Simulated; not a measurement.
# Worked example: self-consistent single point of Na2Te (Fm-3m, 3 atoms in the cell) in the unnamed code

Method: r2SCAN, default PAW files made with PBE (plane waves; the unnamed code).

This input was run:

Unnamed-code input:
```yaml
crystal:
  lattice:
    - [0.000000, 3.723441, 3.723441]
    - [3.723441, 0.000000, 3.723441]
    - [3.723441, 3.723441, 0.000000]
  atoms:
    - { symbol: Na, position: [0.250000, 0.250000, 0.250000] }
    - { symbol: Na, position: [0.750000, 0.750000, 0.750000] }
    - { symbol: Te, position: [0.000000, 0.000000, 0.000000] }
kpoints:
  mp_grid:
    grid: [5, 5, 5]
hamiltonian:
  xc: r2scan
  pseudopotentials:
    kind: paw
scf:
  occupations:
    method: gaussian
    width: 0.05 eV
output:
  forces: true
  eigenvalues: true
  stress: true
```

Log, with long lists cut:

```
WARN basis.ecutwfc = 500 eV, the default
WARN dft: RAYON_NUM_THREADS=1 ignored (pool sized by the plan → 1); use --threads N
Pseudopotentials: kind: paw
Pseudopotential: Na, paw, valence charge 9
Pseudopotential: Te, paw, valence charge 16
Crystal: 3 atoms, lattice volume = 103.244 Å³
Basis set: ecut = 500 eV, 2685 PW (Γ), exchange–correlation on 160×160×160 points (64 copies of the dense FFT grid, shifted against one another)
Bands: 21, of which v1, the nominal top of the filled ones, is band 17 counted from 1 (16 counted from 0)
Symmetry: 48 space group operations
Space group: Fm-3m (ITA 225), of the structure as read, at distance tolerance 4.7e-5 Å
k-points: 10 of 125
PAW frozen core: Na, regenerated for the run's functional
PAW frozen core: Te, regenerated for the run's functional
Initial density: superposition of atomic densities (neutral atoms: chi_scale 0, normalization atom), corrected by the library's trained network
Initial wavefunctions: pseudopotential atomic-orbital guess
Eigensolver: davidson
Functional: x = r2scan, c = r2scan; τ floored in thin density (d = 2e-4 eV/Å³)
SCF iter   1: F=—  HF=-9975.402024 eV  |F-HF|=—  |Δ(HF+E_count)|=         —  Δρ=5.90e-3  dr2=1.71e-2  dr2_τ=1.12e-3  ethr=1.77e-3  ⟨swp⟩=5.5  Hψ=990  notcnv=0
all-band conjugate gradients solve this SCF's bands
preconditioner: auto → none
SCF iter   2: F=—  HF=-9975.406210 eV  |F-HF|=—  |Δ(HF+E_count)|=   4.19e-3  Δρ=1.38e-3  dr2=1.26e-3  dr2_τ=3.85e-4  ethr=5.03e-5  ⟨swp⟩=2.0  Hψ=500  notcnv=0
SCF iter   3: F=—  HF=-9975.406714 eV  |F-HF|=—  |Δ(HF+E_count)|=   5.04e-4  Δρ=4.23e-4  dr2=9.19e-5  dr2_τ=1.37e-5  ethr=3.70e-6  ⟨swp⟩=2.0  Hψ=380  notcnv=0
SCF iter   4: F=—  HF=-9975.406819 eV  |F-HF|=—  |Δ(HF+E_count)|=   1.05e-4  Δρ=7.01e-5  dr2=4.89e-6  dr2_τ=2.42e-7  ethr=2.70e-7  ⟨swp⟩=2.1  Hψ=368  notcnv=0
SCF iter   5: F=—  HF=-9975.406820 eV  |F-HF|=—  |Δ(HF+E_count)|=   1.06e-6  Δρ=1.27e-5  dr2=3.03e-7  dr2_τ=5.83e-9  ethr=1.44e-8  ⟨swp⟩=2.0  Hψ=360  notcnv=0
SCF iter   6: F=-9975.406820 eV  HF=-9975.406820 eV  |F-HF|=1.78e-9  |Δ(HF+E_count)|=   6.40e-8  Δρ=1.74e-6  dr2=1.21e-9  dr2_τ=2.31e-10  ethr=2.94e-10  ⟨swp⟩=6.1  Hψ=916  notcnv=0
SCF 1 converged in 6 iterations: F = -9975.406820 eV  dr2 = 1.21e-9
SCF converged after 6 iterations
Free energy (F): -9975.406820 eV
Harris-Foulkes:  -9975.406820 eV  (|F-HF|=1.78e-9)
Internal energy: -9975.406820 eV  (E = F + TS)
E sigma→0 (E₀):  -9975.406820 eV
Fermi energy:    3.356729 eV
--- Per-component energies (eV) ---
  E_band       = -803.791796
  E_kinetic    = 421.822980
  E_local      = -4432.065720  (includes V_loc(G=0)·N_el)
  E_nonlocal   = -78.114566
  E_hartree    = 1994.409083
  E_xc         = -188.742924
  E_vxc        = -222.186301  (∫ρ·V_xc dr)
  E_paw        = -5222.786456  (= ΣΔE_a)
  E_vpaw       = -498.838746  (= ΣTr[D̂ρ^β])
  E_aug_tail   = -0.000024  (compensation charges beyond the density's cutoff)
  E_vtau       = 16.771559  (kinetic-family band-sum trace: ∫τ·v_τ [+ j·A + Jᵃ·Aᵃ] dr)
  E_ewald      = -2470.161512
  E_core_change = 0.232321  (= ΣΔE_core)
  E_smearing   = -0.000000  (= −TS)
  E_closure    = 0.000000  (closes the sum)
  Σ components = -9975.406820   (vs F -9975.406820, Δ=0.00e0)
--- Forces (eV/Å), atoms counted from 1 ---
  atom   1  Na     0.00000000     0.00000000     0.00000000
   [... zero for the other atoms too ...]
  max |Σ_I F_I| component: 2.31e-17 eV/Å
--- Stress (GPa, compression-positive) ---
       -1.220130       0.000000      -0.000000
        0.000000      -1.220130       0.000000
        0.000000      -0.000000      -1.220130
  P = ⅓ Tr σ = -1.2201 GPa (-12.201 kbar)
  The stress holds the Pulay correction. Without it, at fixed plane waves, as pw.x and ABINIT print it: P = -1.2310 GPa
--- Band table (eV; the first three rows and the last of 10) ---
  k-point 0: bands = ["-51.3468", "-51.3450", "-33.1733", "-33.1733", "-33.1733", "-33.1668", "-33.1668", "-21.7625", "-21.7625", "-21.7625", "-21.7486", "-21.7486", "-21.7486", "-7.2115", "2.1175", "2.1175", "2.1175", "4.5948", "8.2845", "8.2845", "8.2845"]
  k-point 1: bands = ["-51.3466", "-51.3452", "-33.1733", "-33.1733", "-33.1733", "-33.1668", "-33.1668", "-21.7616", "-21.7613", "-21.7613", "-21.7504", "-21.7500", "-21.7500", "-7.1446", "1.3646", "2.0518", "2.0518", "5.4652", "8.0598", "8.4379", "8.4379"]
  k-point 2: bands = ["-51.3461", "-51.3456", "-33.1732", "-33.1732", "-33.1732", "-33.1668", "-33.1668", "-21.7590", "-21.7579", "-21.7579", "-21.7545", "-21.7536", "-21.7536", "-7.0306", "0.5757", "1.9533", "1.9533", "6.0464", "8.0631", "8.0631", "8.3144"]
  k-point 9: bands = ["-51.3460", "-51.3457", "-33.1732", "-33.1732", "-33.1732", "-33.1668", "-33.1668", "-21.7666", "-21.7653", "-21.7587", "-21.7533", "-21.7473", "-21.7462", "-6.9615", "0.8370", "1.2302", "1.6089", "6.5291", "7.7910", "7.8373", "9.3389"]
```

The run converged in 6 iterations.

The starting cell comes from a database of computed structures (which also holds hypothetical and non-ambient phases and stackings), without a prior relaxation at this level. Its lattice was rescaled by a random factor within 2.5 % of one. Spin-orbit coupling is off. The unnamed code's pressure includes its estimate of the finite-basis (Pulay) stress.
